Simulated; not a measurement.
bcc Mo (1 1 0) on germanium (0 0 1) (film strained to the substrate, started from cuts of the bulks and a machine-learned relaxation; slabs Ge48 and Mo45, which can lie off the formulas)

A periodic stack without vacuum, bcc Mo (1 1 0) on germanium (0 0 1) (film strained to the substrate, started from cuts of the bulks and a machine-learned relaxation; slabs Ge48 and Mo45, which can lie off the formulas): substrate slab Ge48, film Mo45, surface cells [[2, 0], [2, 2]] and [[-4, -1], [-3, -3]], film strained by -0.8 and +5.2 %, outermost planes Ge/Ge and Mo/Mo as cut, which need not be the usual terminations and can put a slab off its formula.

The start was prepared with a machine-learned potential, and the result is one local minimum, with the in-plane cell held and forces under 0.04 eV/Å; the film can end far from its bulk form.

Calculation: PBE (plane waves to 420 eV, PAW). Spin–orbit coupling is left out; the runs are not spin-polarised; PBE gaps are too small against experiment. Its k-point mesh 3×3×1, Fermi–Dirac width 0.05 eV.

| Item | Result |
|---|---|
| interface area | 66.4 Å² |
| period | 27.14 Å |
| heights between the nearest atoms of the two slabs at the two interfaces | 1.98 and 1.98 Å |
| Ge–Mo contacts across the interfaces within 1.22 times the sum of covalent radii | 60, mean 2.87 Å |

```
Mo15Ge16
1.0
    8.14565     0.00099    -0.08356
    0.00210     8.13763     0.38638
   -0.30218     2.35365    27.28596
Ge Mo
48 45
Cartesian
 -1.77596   9.39563   1.79477
  3.69316   8.81225   1.90631
  0.81877   6.01166   1.51924
  3.61132   4.81648   1.54797
  6.31739   3.98936   1.39786
  0.92960   3.18284   1.34735
  6.20130   6.72215   1.50374
  0.90636   8.62290   1.78011
  6.03366   2.53717   4.72254
  2.15880   2.56349   4.93488
  6.00579   6.53331   4.96921
  2.10404   6.52823   5.17301
  0.06604   3.31131   3.78354
  3.99356   2.66991   3.19512
  0.03985   5.86137   3.94624
  3.93381   6.67013   3.44254
  0.01563   8.52596   8.02025
  4.16024   8.46709   8.01007
  0.03200   4.36963   7.82137
  4.18919   4.38694   8.00044
  6.06576   4.44018   6.37160
  2.19399   4.45078   6.55698
  6.13559   8.56250   6.46126
  2.07464   8.56675   6.62035
  6.22411   2.20959  10.72114
  2.13921   2.20533  10.64523
  6.29261   6.33237  10.81095
  2.01981   6.32060  10.70821
  0.05398   2.30491   9.25532
  4.19806   2.24537   9.24564
  0.02385   6.38483   9.26594
  4.18138   6.40252   9.44396
  0.22144   8.10180  14.07076
  4.14622   7.46027  13.48319
  0.28045   4.10034  13.82265
  4.17329   4.91088  13.31898
  6.35319   4.23899  12.21341
  2.10957   4.24339  12.09266
  6.32550   8.23458  12.46054
  2.05493   8.20781  12.32989
  6.16308   4.04679  15.67960
  3.31560   2.14395  15.48531
  6.04300   6.78053  15.78456
  3.28659   7.58601  15.91946
  0.52499   1.95877  15.36102
  3.39996   4.75585  15.74643
  0.60576   5.95472  15.71756
  5.99799   9.51036  15.85967
  7.35178   7.69766  17.92221
  4.63054   8.59231  17.98038
  7.39213   4.99351  17.79597
  4.61754   5.86103  17.82457
  7.36395   2.27029  17.63623
  1.87485   6.77944  17.92632
  4.63557   3.13368  17.71279
  1.89848   4.04365  17.77098
  1.88996   9.46610  18.00783
  6.01087   9.40103  20.17890
  3.28071   2.13570  19.84650
  6.02651   6.68847  20.03058
  3.29861   7.56217  20.11742
  6.00126   3.96932  19.91437
  0.57530   8.47115  20.17534
  3.27559   4.84806  19.96611
  0.58129   5.75077  20.06695
  0.58237   3.04365  19.92352
  4.66522   2.94245  22.08041
  1.96219   3.84748  22.14582
  4.67795   8.36690  22.33230
  1.95482   9.27161  22.40659
  4.67080   5.65312  22.21104
  7.39583   2.04252  22.00205
  1.95818   6.55980  22.27588
  7.39155   7.46937  22.25854
  7.38425   4.75561  22.13654
  3.34085   4.64966  24.37653
  0.61802   5.55799  24.43447
  3.33203   1.93923  24.24246
  0.63344   2.84713  24.31903
  3.33502   7.36895  24.48531
  6.05128   3.72134  24.29077
  0.64065   8.27263  24.58752
  6.06052   9.15318  24.55458
  6.03564   6.43481  24.43881
  2.04109   6.34211  26.62605
  7.44350   7.26215  26.64575
  2.02681   3.65484  26.54292
  7.43237   4.53107  26.48913
  2.01803   9.07755  26.78089
  4.71077   5.42449  26.54548
  7.42502   1.85175  26.37041
  4.69621   2.71498  26.44724
  4.66970   8.12914  26.67246
```
